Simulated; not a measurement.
As: stacking variants

Consider As in the A7 type structure (space group R-3m, No. 166; layered).

```cif
data_As2
_chemical_formula_sum 'As2'
_space_group_name_H-M_alt 'P 1'
_space_group_IT_number 1
_cell_length_a 4.18523
_cell_length_b 4.18523
_cell_length_c 4.18523
_cell_angle_alpha 53.401
_cell_angle_beta 53.401
_cell_angle_gamma 53.401
loop_
_space_group_symop_operation_xyz
  'x, y, z'
loop_
_atom_site_label
_atom_site_type_symbol
_atom_site_fract_x
_atom_site_fract_y
_atom_site_fract_z
_atom_site_occupancy
As1 As 0.22600 0.22600 0.22600 1
As2 As 0.77400 0.77400 0.77400 1
```

Each stacking is fully relaxed; shifts [u, v] are in units of the layer's in-plane vectors (at 120° in hexagonal layers), while a₁, a₂ are such vectors taken at 60°.

All numbers come from r2SCAN+rVV10 (PAW; 500 eV plane waves; scalar-relativistic without spin-orbit coupling).

Notes on the quantities. energy relative to the base: σ→0; to 0.01 eV only: unlike meshes or grids.

```tsv
case	energy relative to the base	band gap	shortest interatomic distance	density
base	0.00 eV/atom	zero	2.517 Å	5.68 g/cm³
one layer a cell, next layer shifted by (a₁+a₂)/3, start R-3m	+0.04 eV/atom	0.93 eV	2.473 Å	4.19 g/cm³
one layer a cell, next layer shifted by [0, 0], start P-3m1	0.00 eV/atom	zero	2.481 Å	4.95 g/cm³
two layers a cell, second turned by 180° and shifted by [0, 0], start P6_3mc	0.00 eV/atom	zero	2.486 Å	5.11 g/cm³
two layers a cell, second turned by 180° and shifted by 2(a₁+a₂)/3, start P6_3/mmc	___	___	___	___
two layers a cell, second shifted by (a₁+a₂)/3, start P-3m1	+0.03 eV/atom	0.33 eV	2.478 Å	4.48 g/cm³
```

Task: Some entries are withheld; estimate them.

Result: 
- two layers a cell, second turned by 180° and shifted by 2(a₁+a₂)/3, start P6_3/mmc, energy relative to the base: +0.05 eV/atom
- two layers a cell, second turned by 180° and shifted by 2(a₁+a₂)/3, start P6_3/mmc, band gap: 0.99 eV
- two layers a cell, second turned by 180° and shifted by 2(a₁+a₂)/3, start P6_3/mmc, shortest interatomic distance: 2.473 Å
- two layers a cell, second turned by 180° and shifted by 2(a₁+a₂)/3, start P6_3/mmc, density: 4.16 g/cm³

No phonon test of stability was made.
